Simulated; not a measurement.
Consider this model of amorphous Al42O63 on silicon (001). Atoms 1 to 64 are the crystal's; the lateral cell is the crystal's, and c was relaxed.

```xyz
169
Lattice="10.9400 0.0000 0.0000 0.0000 10.9400 0.0000 0.0000 0.0000 21.6734" Properties=species:S:1:pos:R:3 pbc="T T T"
Si     2.4565     4.9266     0.3229
Si     4.5446     1.6309     0.8063
Si     1.4678     9.5942     0.4850
Si     5.0347     7.4848     0.4449
Si     6.5331     4.0343     0.1556
Si     9.6166     1.1852     0.2035
Si     6.7952     9.2851     0.2055
Si    10.0915     7.2383     0.2141
Si     0.0213     0.0640     1.7382
Si     2.8077     2.9364     1.6660
Si     0.1240     5.3827     1.3790
Si     3.0365     8.1820     1.5535
Si     5.6403    10.7588     1.7334
Si     8.8697     2.0437     2.2937
Si     5.6196     5.5840     1.6748
Si     8.4198     8.3178     1.5983
Si     1.4068     1.5143     2.9802
Si     4.1534     4.2732     3.0377
Si     1.4237     6.8965     2.8292
Si     4.1453     9.5872     3.0956
Si     6.8504     1.2641     3.1430
Si     9.5912     4.2184     2.9530
Si     7.0709     6.8859     3.0141
Si     9.6193     9.6674     3.1253
Si    10.8880     2.8053     4.3307
Si     2.7379     0.1013     4.3444
Si     0.0914     8.2460     4.3227
Si     2.7353     5.5936     4.3370
Si     5.4469     2.7489     4.3540
Si     8.2038     0.0111     4.5511
Si     5.5625     8.2306     4.3925
Si     8.2734     5.4855     4.4332
Si     1.3686     4.1610     5.6475
Si     4.0615     1.4082     5.7744
Si     1.3175     9.7280     5.7065
Si     4.1082     6.9263     5.7019
Si     6.8281     4.0953     5.7066
Si     9.5326     1.4809     5.7979
Si     6.8659     9.5324     5.8939
Si     9.7143     6.8474     5.6978
Si    10.9009     0.1374     7.1711
Si     2.6289     2.7954     7.0726
Si     0.0004     5.4268     7.0989
Si     2.6421     8.2963     6.9897
Si     5.4319     0.0504     7.1929
Si     8.1380     2.8269     7.1957
Si     5.4607     5.4831     7.0085
Si     8.3448     8.1273     7.1062
Si     1.0815     1.7158     8.5632
Si     3.9809     4.2316     8.3318
Si     1.3134     6.9072     8.3743
Si     3.8908     9.5613     8.5067
Si     6.7357     1.4825     8.5899
Si     9.5331     4.1648     8.5574
Si     6.9310     6.7010     8.3629
Si     9.5438     9.6605     8.5356
Si    10.6813     2.9539    10.1633
Si     2.6501     0.3396     9.5617
Si    10.6825     8.0056     9.8017
Si     2.8643     5.7756     9.7239
Si     5.0167     2.7218     9.7671
Si     7.8363    10.7229     9.7802
Si     4.1582     7.7154    10.1683
Si     8.4283     5.6969     9.9866
Al     8.8624     6.9685    18.6068
Al     0.0401     2.3070    15.2597
Al     6.3698     8.8598     9.2485
Al     3.7966     9.4353    17.4554
Al     3.5398     1.9575    14.9010
Al     4.4295     4.1109    17.0299
Al     1.9543    10.1865    19.0300
Al     7.2255    10.6471    12.1362
Al     5.5485     4.7282    14.4984
Al     1.8433     7.7203    15.5036
Al     9.5691     1.7645    12.6037
Al     2.9506     6.6931    18.2311
Al     8.0141     4.8215    13.2176
Al     5.2137    10.9379    19.2525
Al     2.8386     1.4466    20.7821
Al     7.0598     6.2355    16.9199
Al     4.3382     5.0310    20.3069
Al     9.3331     7.5930    15.3673
Al     5.2574     8.8994    12.3442
Al     9.5714     3.9282    18.0637
Al     6.9268     1.8243    14.4364
Al     1.0719     4.8057    11.2426
Al    10.5936     4.9268    13.8137
Al     0.8216     7.5508    19.6495
Al     9.7522     3.5845    21.5557
Al     3.8493     0.7713    11.8965
Al     1.4676     4.6678    16.5456
Al     6.7348     7.6570    14.1036
Al     3.6224     3.7113    12.4015
Al     5.4769     1.0566    16.5732
Al     5.5339     7.8510    19.1937
Al     0.6422     7.6991    13.0887
Al     0.9358     4.0540    19.5200
Al     8.6403     1.4546    17.3444
Al    10.1470     9.6877    17.7013
Al     0.6691    10.2414    11.8771
Al     2.7061     1.8995    18.0661
Al     3.7495     6.8797    13.1013
Al     1.7156     0.0294    16.2446
Al    10.1673    10.1772    14.5134
Al     8.1086     0.0532    20.2188
Al     6.5073     2.7483    19.0646
O      2.5819     9.2963    16.0394
O      0.3523     4.6785    17.8947
O     10.1572     3.7781    19.8121
O     10.0049     2.5003    16.7938
O      1.9192     3.8666    12.4123
O      9.9091     7.0143    20.0580
O      8.0991     4.1823    21.5284
O      9.5020     6.9603    10.2803
O      5.2567     9.3812    19.9430
O      2.6390     3.4898    17.1965
O      3.5442     1.9823    13.0952
O      1.9521    10.6435    20.8279
O      5.7374     5.2561    16.3207
O      3.7903     1.0436    19.2784
O      9.5465     3.5463    13.2560
O      6.6598     5.9600    13.6823
O      0.6816     9.5633    13.5345
O      8.6031     5.4537    17.6273
O      1.6456     1.4751    15.1381
O      5.9283     4.0746    20.1549
O      4.9650     7.9534    13.8757
O      7.0473     7.1873    18.5248
O      8.1170     2.8395    18.3808
O      7.4791     7.5002    15.7181
O      4.3816     7.7648    17.7966
O      2.2921     6.2914    16.5369
O      2.2701     7.3242    13.8441
O      9.1765     5.8788    14.3571
O      8.9556    10.9058    18.3711
O      3.9249     1.3673    10.1743
O      5.9531     2.5546     0.5323
O      7.7684     1.1635    13.0016
O      6.6283     1.0275    19.6201
O      0.3097     5.9846    12.5126
O      0.5526     8.2545    21.4055
O     10.9185    10.3161    16.2030
O      5.2470    10.6649    12.1156
O      5.3801     2.6614    17.6684
O      0.1620     7.4227    15.0221
O      1.6148     5.3589    20.4661
O     10.2410     0.3208    11.8130
O      4.2330     3.6119    15.2565
O      4.2376     5.1986    13.2418
O      5.7482     8.0353    10.8083
O      9.5280     8.0351    17.3281
O      8.0246     5.1005    11.4473
O      5.3618    10.4537    17.4907
O      1.9466     2.6023    19.6680
O      3.5483     1.0599    16.5532
O      6.8886     3.5605    14.0990
O      0.5818     4.0859    15.1171
O      2.2985    10.8707    11.2721
O      0.4453     8.5115    11.2962
O      1.4263     0.6243    17.9445
O      5.2942     1.1865    14.7988
O      7.0327     9.0507    12.9790
O      4.8538     6.8006    20.4836
O      7.3516     1.2712    16.1472
O      0.4250     9.2071    18.9091
O     10.0612     1.1169    14.3036
O      4.9742     3.3485    11.2834
O      3.9839     5.2021    18.5260
O      3.5912     8.1206    11.7457
```

Calculation: PBE, scalar-relativistic without spin-orbit coupling (plane waves to 420 eV, PAW).

The film was packed at random, melted and quenched on the CHGNet potential while the crystal's atoms were held, annealed with the faces free, and all was then relaxed with DFT. O atoms were pushed apart under 1.9 Å during the dynamics, to hinder bonds among them. The hot cell started wider than the set density and was brought back towards it in steps. It is the lowest in DFT energy of 4 quenches. It is a model cell: composition and starting density were chosen by hand. No dispersion term was used.

Cut-offs for bonds: Si-Si 2.60 Å, Si-Al 2.55 Å, Si-O 2.12 Å, Al-Al 2.66 Å, Al-O 2.24 Å, O-O 1.58 Å. Two cations that share two anions don't count as bonded, nor two that share one unless they lie closer than Si-Si 2.38 Å, Si-Al 2.48 Å, Al-Al 2.59 Å.

Task: Which bonds join crystal and film, and how many per nm² of interface (two interfaces a cell)?

Result: Si-O: 20 (8.4 per nm²), Si-Al: 9 (3.8 per nm²).

Task: Give the coordination and bond lengths of the film's atoms.

Result: 
| Item | Value |
|---|---|
| Mean coordination of Al by anions | 3.83 (1 with 1, 3 with 2, 8 with 3, 20 with 4, 10 with 5); 11 close contacts or bonds to cations besides |
| Mean coordination of O | 2.87 (9 with 2, 53 with 3, 1 with 4) |
| Mean Al-O bond | 1.839 Å (spread 0.069 Å, 161 counted) |
| Mean Al-Al close contact | 2.537 Å (spread 0.000 Å, 1 counted) |
| Bond angle at Al | mean 107.5°, spread 19.3° |
| Bond angle at O | mean 117.8°, spread 17.5° |

Task: How many Si atoms have 0, 1, 2, 3 and 4 or more oxygen neighbours?

Result: 0: 53, 1: 3, 2: 7, 3: 1.
